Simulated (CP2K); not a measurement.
# Several settings converged on K (Im-3m, 1 atom in the cell)

```
K
1.0
    4.59548     0.00000     0.00000
   -1.53183     4.33266     0.00000
   -1.53183    -2.16633     3.75219
K
1
Direct
  0.00000   0.00000   0.00000
```

Base method: PBE, GPW, DZVP-MOLOPT-SR-GTH basis, GTH-PBE potentials (GTH_POTENTIALS) in CP2K.

Base settings: CUTOFF = 500 Ry; REL_CUTOFF = 50 Ry; SMEAR/METHOD = FERMI_DIRAC; ELECTRONIC_TEMPERATURE = 1160.45 K; KPOINTS/SCHEME = MONKHORST-PACK 3 3 3; XC_FUNCTIONAL = PBE; K/BASIS_SET = DZVP-MOLOPT-SR-GTH-q9; K/POTENTIAL = GTH-PBE-q9; METHOD = GPW; EPS_DEFAULT = 1e-10.

**The setting basis**

Level: DFT PBE, GPW, GTH-PBE potentials, with the basis of each row.

Moved along: K/BASIS_SET, and with it the potential file: the MOLOPT-SR-GTH rows use GTH_POTENTIALS, the MOLOPT-PBE-GTH rows POTENTIAL_UZH. Differences between the two families therefore need not come from the basis alone.

The second cell is the first with its lattice scaled by 0.98.

The mesh stays at the base's, so the ladder's end is converged at best in this setting alone.

The sets are ordered by size and need not be nested.

Only quantities that move along the ladder and can be compared are tabulated.

```csv
basis (functions),energy of the compressed cell less the first (meV/atom),pressure (GPa)
DZVP-MOLOPT-PBE-GTH-q9 (14),2.09,-0.04
DZVP-MOLOPT-SR-GTH-q9 (14),3.80,0.01
TZVP-MOLOPT-SR-GTH-q9 (18),-1.57,-0.16
TZVP-MOLOPT-PBE-GTH-q9 (18),-1.67,-0.17
TZV2P-MOLOPT-PBE-GTH-q9 (23),-1.63,-0.16
TZV2P-MOLOPT-SR-GTH-q9 (23),-0.81,-0.14
```

Coarsest basis (functions) that holds the energy of the compressed cell less the first within 2 meV/atom of the last step, with all finer ones: TZVP-MOLOPT-SR-GTH-q9 (18); the step before is off by 4.6 meV/atom.

Coarsest basis (functions) that holds the pressure within 0.1 GPa of the last step, with all finer ones: TZVP-MOLOPT-SR-GTH-q9 (18); the step before is off by 0.15 GPa.

**The setting rel cutoff**

The second cell is the first with its lattice scaled by 0.98.

The mesh stays at the base's, so the ladder's end is converged at best in this setting alone.

Only quantities that move along the ladder and can be compared are tabulated.

| REL_CUTOFF | free energy less the last step's (meV/atom) | energy of the compressed cell less the first (meV/atom) | pressure (GPa) |
|---|---|---|---|
| 10 Ry | -2899.86 | 397.06 | 14.71 |
| 20 Ry | -27.21 | 10.43 | 0.28 |
| 30 Ry | -19.78 | 10.41 | 0.28 |
| 40 Ry | 0.02 | 3.79 | 0.01 |
| 100 Ry | 0.00 | 3.80 | 0.01 |

Coarsest REL_CUTOFF that holds the energy of the compressed cell less the first within 0.5 meV/atom of the last step, with all finer ones: 40 Ry; the step before is off by 6.6 meV/atom.

Coarsest REL_CUTOFF that holds the free energy within 5 meV/atom of the last step, with all finer ones: 40 Ry; the step before is off by 20 meV/atom.

Coarsest REL_CUTOFF that holds the pressure within 0.1 GPa of the last step, with all finer ones: 40 Ry; the step before is off by 0.27 GPa.

Two neighbours can agree and both be off: 20 Ry and 30 Ry differ by 0.03 meV/atom in the energy of the compressed cell less the first, yet lie about 6.6 meV/atom from the last step.

On the base run: the starting cell has typed, rounded lattice constants, without a prior relaxation at this level. Its lattice was rescaled by up to half a per cent. Values carry the incompleteness of an atom-centred basis. Without a gap this mesh is coarse (it stands for a supercell whose shortest vector is 14 Å).

Left out of this page: 2 runs of the series outside the window shown, repeating another row's setting, or not comparable.
